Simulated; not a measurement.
Consider a 16-atom cell of (Zn,Cd)Se started in the zinc blende structure, site fractions Zn 0.500, Cd 0.500, short-range order -0.17 in the first shell of the mixed sites (0 is random, a negative value favours unlike neighbours), space group Ima2 at the end, an ordered arrangement that its symmetry holds. Its start:

```yaml
crystal:
  lattice:
    - [-0.00044, 5.97962, 5.97829]
    - [5.97962, -0.00044, 5.97829]
    - [5.97919, 5.97919, 0.00000]
  atoms:
    - { symbol: Cd, position: [0.99759, 0.99759, 0.00241] }
    - { symbol: Cd, position: [0.99759, 0.99759, 0.50241] }
    - { symbol: Cd, position: [0.99594, 0.50451, 0.99977] }
    - { symbol: Zn, position: [0.99962, 0.50120, 0.49959] }
    - { symbol: Zn, position: [0.50120, 0.99962, 0.99959] }
    - { symbol: Cd, position: [0.50451, 0.99594, 0.49977] }
    - { symbol: Zn, position: [0.50019, 0.50019, 0.99981] }
    - { symbol: Zn, position: [0.50019, 0.50019, 0.49981] }
    - { symbol: Se, position: [0.14562, 0.11867, 0.11786] }
    - { symbol: Se, position: [0.11867, 0.14562, 0.61786] }
    - { symbol: Se, position: [0.13818, 0.61230, 0.13702] }
    - { symbol: Se, position: [0.13818, 0.61230, 0.61250] }
    - { symbol: Se, position: [0.61230, 0.13818, 0.11250] }
    - { symbol: Se, position: [0.61230, 0.13818, 0.63702] }
    - { symbol: Se, position: [0.60814, 0.62979, 0.13104] }
    - { symbol: Se, position: [0.62979, 0.60814, 0.63104] }
```

The mixing enthalpy is taken against the end members in the zinc blende type (which need not be the stable form of CdSe), relaxed in the same cell and mesh.

The numbers are results of PBE (plane waves to 420 eV, PAW), not measurements. Spin–orbit coupling is left out; PBE gaps are too small against experiment. Its k-point mesh 4×4×4, Fermi–Dirac width 0.01 eV.

```
end member  weight  volume per atom (Å³)  PBE gap (eV)
----------  ------  --------------------  ------------
ZnSe         0.500                 23.56          1.15
CdSe         0.500                 29.73          0.49
```

Problem. Predict the alloy's volume, bond lengths, mixing enthalpy and gap.

Solution. The volume per atom comes out as 26.54 Å³ and the Cd–Se bonds comes out as 2.655 Å on average, from 2.638 to 2.676 (16). The Se–Zn bonds is 2.516 Å on average, from 2.464 to 2.547 (16). The mixing enthalpy per site of the mixed sublattice comes out as 39 meV, the departure of the mean lattice parameter from Vegard's line is under 0.15 %, inside the noise of the relaxations and the PBE gap over the mesh and listed points off it comes out as 0.68 eV. The gap bowing from this cell (PBE) is 0.6 eV.
